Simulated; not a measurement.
# alpha quartz (1 0 0) on wurtzite ZnO (1 0 0) (film strained to the substrate, started from cuts of the bulks and a machine-learned relaxation; metallic at this level, with no gap by band count)

A periodic stack without vacuum, alpha quartz (1 0 0) on wurtzite ZnO (1 0 0) (film strained to the substrate, started from cuts of the bulks and a machine-learned relaxation; metallic at this level, with no gap by band count): substrate slab Zn30O30, film Si14O32, surface cells [[0, -1], [3, -1]] and [[0, -1], [2, -1]], film strained by -3.9 and -2.0 %, outermost planes OZn/OZn and O/O as cut, which need not be the usual terminations and can put a slab off its formula.

The start was prepared with a machine-learned potential, and the result is one local minimum, with the in-plane cell held and forces under 0.04 eV/Å; the film can end far from its bulk form.

Level of theory: PBE (plane waves to 420 eV, PAW). Scalar-relativistic, without spin–orbit coupling; the runs are not spin-polarised; PBE gaps are too small against experiment. Its k-point mesh 5×3×1, Fermi–Dirac width 0.05 eV.

| Item | Value |
|---|---|
| interface area | 52.1 Å² |
| period | 26.41 Å |
| gaps between the outermost planes at the two interfaces | 1.26 and 1.35 Å |
| O–Zn contacts across the interfaces within 1.22 times the sum of covalent radii | 8, mean 1.93 Å |
| O–O contacts across the interfaces within 1.22 times the sum of covalent radii | 1, mean 1.50 Å |

```yaml
crystal:
  lattice:
    - [5.29351, -0.00001, 0.07085]
    - [5.29312, 9.83845, 0.09154]
    - [-0.07361, 2.78786, 26.42164]
  atoms:
    - { symbol: Zn, position: [0.10034, 0.47266, 0.06730] }
    - { symbol: Zn, position: [0.77662, 0.79974, 0.06604] }
    - { symbol: Zn, position: [0.39396, 0.14466, 0.02937] }
    - { symbol: Zn, position: [0.44066, 0.65188, 0.02650] }
    - { symbol: Zn, position: [0.08679, 0.97407, 0.02503] }
    - { symbol: Zn, position: [0.73046, 0.31695, 0.03125] }
    - { symbol: O, position: [0.72903, 0.47136, 0.06606] }
    - { symbol: O, position: [0.39667, 0.80650, 0.06815] }
    - { symbol: O, position: [0.05322, 0.13232, 0.05995] }
    - { symbol: O, position: [0.09999, 0.64096, 0.04393] }
    - { symbol: O, position: [0.73249, 0.97732, 0.04638] }
    - { symbol: O, position: [0.40117, 0.30013, 0.05231] }
    - { symbol: Zn, position: [0.30331, 0.26745, 0.17252] }
    - { symbol: Zn, position: [0.95924, 0.60486, 0.17531] }
    - { symbol: Zn, position: [0.63292, 0.93878, 0.17420] }
    - { symbol: Zn, position: [0.61777, 0.44891, 0.13655] }
    - { symbol: Zn, position: [0.28341, 0.78327, 0.13751] }
    - { symbol: Zn, position: [0.96265, 0.11264, 0.13188] }
    - { symbol: O, position: [0.92318, 0.26960, 0.17049] }
    - { symbol: O, position: [0.58158, 0.60467, 0.17318] }
    - { symbol: O, position: [0.25482, 0.93900, 0.17320] }
    - { symbol: O, position: [0.24198, 0.44842, 0.14225] }
    - { symbol: O, position: [0.91150, 0.77918, 0.14174] }
    - { symbol: O, position: [0.60497, 0.10990, 0.14676] }
    - { symbol: Zn, position: [0.49093, 0.07105, 0.28461] }
    - { symbol: Zn, position: [0.15154, 0.40325, 0.27963] }
    - { symbol: Zn, position: [0.81740, 0.74177, 0.28251] }
    - { symbol: Zn, position: [0.81394, 0.24639, 0.24115] }
    - { symbol: Zn, position: [0.47410, 0.58422, 0.24405] }
    - { symbol: Zn, position: [0.14481, 0.91995, 0.24429] }
    - { symbol: O, position: [0.10617, 0.07586, 0.28064] }
    - { symbol: O, position: [0.77320, 0.40414, 0.27700] }
    - { symbol: O, position: [0.44140, 0.74006, 0.27870] }
    - { symbol: O, position: [0.43568, 0.24647, 0.24617] }
    - { symbol: O, position: [0.09698, 0.58309, 0.24735] }
    - { symbol: O, position: [0.76818, 0.91702, 0.24750] }
    - { symbol: Zn, position: [0.68887, 0.86918, 0.39561] }
    - { symbol: Zn, position: [0.33637, 0.20779, 0.39088] }
    - { symbol: Zn, position: [0.00865, 0.54191, 0.38398] }
    - { symbol: Zn, position: [0.00731, 0.05160, 0.35372] }
    - { symbol: Zn, position: [0.66481, 0.38172, 0.34740] }
    - { symbol: Zn, position: [0.33852, 0.72298, 0.35152] }
    - { symbol: O, position: [0.32271, 0.87878, 0.37866] }
    - { symbol: O, position: [0.95240, 0.21482, 0.38786] }
    - { symbol: O, position: [0.63874, 0.53685, 0.38079] }
    - { symbol: O, position: [0.62840, 0.05111, 0.35710] }
    - { symbol: O, position: [0.29069, 0.37973, 0.35140] }
    - { symbol: O, position: [0.96286, 0.72077, 0.35343] }
    - { symbol: Zn, position: [0.85731, 0.65700, 0.49796] }
    - { symbol: Zn, position: [0.50878, 0.01160, 0.49872] }
    - { symbol: Zn, position: [0.21298, 0.35653, 0.49871] }
    - { symbol: Zn, position: [0.17517, 0.83822, 0.49257] }
    - { symbol: Zn, position: [0.84192, 0.18359, 0.45875] }
    - { symbol: Zn, position: [0.51442, 0.52513, 0.45112] }
    - { symbol: O, position: [0.50033, 0.68499, 0.46969] }
    - { symbol: O, position: [0.15763, 0.01281, 0.47750] }
    - { symbol: O, position: [0.82106, 0.34510, 0.49409] }
    - { symbol: O, position: [0.82257, 0.84162, 0.46885] }
    - { symbol: O, position: [0.46053, 0.19305, 0.46566] }
    - { symbol: O, position: [0.15690, 0.51880, 0.45395] }
    - { symbol: Si, position: [0.85132, 0.41445, 0.58720] }
    - { symbol: Si, position: [0.37687, 0.88656, 0.59735] }
    - { symbol: O, position: [0.09241, 0.29571, 0.62732] }
    - { symbol: O, position: [0.57622, 0.78250, 0.64573] }
    - { symbol: O, position: [0.71361, 0.34533, 0.54644] }
    - { symbol: O, position: [0.32482, 0.79220, 0.56019] }
    - { symbol: O, position: [0.00166, 0.48647, 0.55065] }
    - { symbol: O, position: [0.54258, 0.96301, 0.56891] }
    - { symbol: O, position: [0.57731, 0.50994, 0.61797] }
    - { symbol: O, position: [0.07218, 0.99599, 0.61907] }
    - { symbol: Si, position: [0.13887, 0.11747, 0.75725] }
    - { symbol: Si, position: [0.66441, 0.60445, 0.76189] }
    - { symbol: Si, position: [0.30877, 0.28292, 0.67409] }
    - { symbol: Si, position: [0.81771, 0.77751, 0.68398] }
    - { symbol: Si, position: [0.89859, 0.03256, 0.67070] }
    - { symbol: Si, position: [0.40317, 0.53910, 0.67036] }
    - { symbol: O, position: [0.36464, 0.01600, 0.80240] }
    - { symbol: O, position: [0.89724, 0.48892, 0.80340] }
    - { symbol: O, position: [0.27588, 0.43226, 0.68142] }
    - { symbol: O, position: [0.76807, 0.93048, 0.68934] }
    - { symbol: O, position: [0.10643, 0.02549, 0.71676] }
    - { symbol: O, position: [0.60826, 0.52657, 0.71789] }
    - { symbol: O, position: [0.24090, 0.22080, 0.72708] }
    - { symbol: O, position: [0.79622, 0.70283, 0.73829] }
    - { symbol: O, position: [0.63455, 0.18672, 0.65811] }
    - { symbol: O, position: [0.13369, 0.69160, 0.66145] }
    - { symbol: O, position: [0.83284, 0.20910, 0.78196] }
    - { symbol: O, position: [0.36824, 0.69896, 0.78853] }
    - { symbol: Si, position: [0.42470, 0.82584, 0.92867] }
    - { symbol: Si, position: [0.00267, 0.29453, 0.92551] }
    - { symbol: Si, position: [0.60289, 0.99032, 0.84620] }
    - { symbol: Si, position: [0.11166, 0.48552, 0.84790] }
    - { symbol: Si, position: [0.17688, 0.74455, 0.83809] }
    - { symbol: Si, position: [0.70252, 0.24038, 0.83780] }
    - { symbol: O, position: [0.62163, 0.70781, 0.97401] }
    - { symbol: O, position: [0.27754, 0.17862, 0.96003] }
    - { symbol: O, position: [0.57983, 0.13560, 0.85724] }
    - { symbol: O, position: [0.05034, 0.63964, 0.85436] }
    - { symbol: O, position: [0.35762, 0.74703, 0.88633] }
    - { symbol: O, position: [0.94535, 0.22440, 0.87857] }
    - { symbol: O, position: [0.57227, 0.91075, 0.89873] }
    - { symbol: O, position: [0.05969, 0.41976, 0.90144] }
    - { symbol: O, position: [0.91400, 0.89726, 0.82311] }
    - { symbol: O, position: [0.44076, 0.39604, 0.83176] }
    - { symbol: O, position: [0.14462, 0.93141, 0.95740] }
    - { symbol: O, position: [0.73046, 0.35840, 0.96143] }
```
